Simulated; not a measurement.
Cell A: a slab of La (simple hcp, P6₃/mmc, stacked ABAB; real La is double hcp, ABAC) cut along (0001), 7 atoms, hexagonal cell of 3.78 Å (12.4 Å²), symmetry P-6m2 within 0.02 Å, 18.2 Å thick under 16 Å of vacuum, in-plane vectors held at the crystal's; planes from bottom to top: La × 7; all atoms within 0.5 Å of the crystal's sites, in a cell too small to show a reconstruction; spin state with PBE: run without spin, k-point mesh 14×14×1.
```
CELL_PARAMETERS angstrom
      3.78061     0.00000     0.00000
      1.89031     3.27411     0.00000
      0.00000     0.00000    34.25057
ATOMIC_POSITIONS crystal
  La 0.00000 0.00000 0.23454
  La 0.66667 0.66667 0.31971
  La 0.00000 0.00000 0.41140
  La 0.66667 0.66667 0.50000
  La 0.00000 0.00000 0.58860
  La 0.66667 0.66667 0.68029
  La 0.00000 0.00000 0.76546
```

Cell B: a slab of Gd (hcp, P6₃/mmc) cut along (0001), 7 atoms, hexagonal cell of 3.66 Å (11.6 Å²), symmetry P-6m2 within 0.02 Å, 17.4 Å thick under 16 Å of vacuum, in-plane vectors held at the crystal's; planes from bottom to top: Gd × 7; all atoms within 0.5 Å of the crystal's sites, in a cell too small to show a reconstruction; spin state with PBE: parallel moments, net moment 53.5 μB a cell, k-point mesh 15×15×1.
```
CELL_PARAMETERS angstrom
      3.65546     0.00000     0.00000
      1.82773     3.16572     0.00000
      0.00000     0.00000    33.22555
ATOMIC_POSITIONS crystal
  Gd 0.00000 0.00000 0.23879
  Gd 0.66667 0.66667 0.32318
  Gd 0.00000 0.00000 0.41228
  Gd 0.66667 0.66667 0.50000
  Gd 0.00000 0.00000 0.58772
  Gd 0.66667 0.66667 0.67682
  Gd 0.00000 0.00000 0.76121
```

Cell C: a slab of Lu (hcp, P6₃/mmc) cut along (0001), 7 atoms, hexagonal cell of 3.51 Å (10.6 Å²), symmetry P-6m2 within 0.02 Å, 16.4 Å thick under 16 Å of vacuum, in-plane vectors held at the crystal's; planes from bottom to top: Lu × 7; all atoms within 0.5 Å of the crystal's sites, in a cell too small to show a reconstruction; spin state with PBE: run without spin, k-point mesh 15×15×1.
```
CELL_PARAMETERS angstrom
      3.50642     0.00000     0.00000
      1.75321     3.03665     0.00000
      0.00000     0.00000    32.81905
ATOMIC_POSITIONS crystal
  Lu 0.00000 0.00000 0.25071
  Lu 0.66667 0.66667 0.33276
  Lu 0.00000 0.00000 0.41653
  Lu 0.66667 0.66667 0.50000
  Lu 0.00000 0.00000 0.58347
  Lu 0.66667 0.66667 0.66724
  Lu 0.00000 0.00000 0.74929
```

Computed with an electronic-structure code (plane waves, PAW), the program's default PAW set, cutoff 420 eV. The structures are at rest with PBE, within the held lattices. Neutral cells; Fermi-Dirac smearing of at most 0.10 eV in the solids, energies taken to zero width. No structure search was made; lower ones may exist. The runs are scalar-relativistic, without spin-orbit coupling. Runs with 4f elements can settle in higher electronic states, so these values are less sure. Spin states are those reached from the starting moments, not proven ground states. Values are for these cell sizes. A dispersion term ran beside these levels; it doesn't touch the electrons. Vacuum level less Fermi level; the slabs are metallic.

Question: Rank these by work function (top face) (eV) (lowest first), as PBE gives it.

Answer: A (3.20), B (3.43), C (3.48)

The program is a quantum-chemistry and plane-wave code.
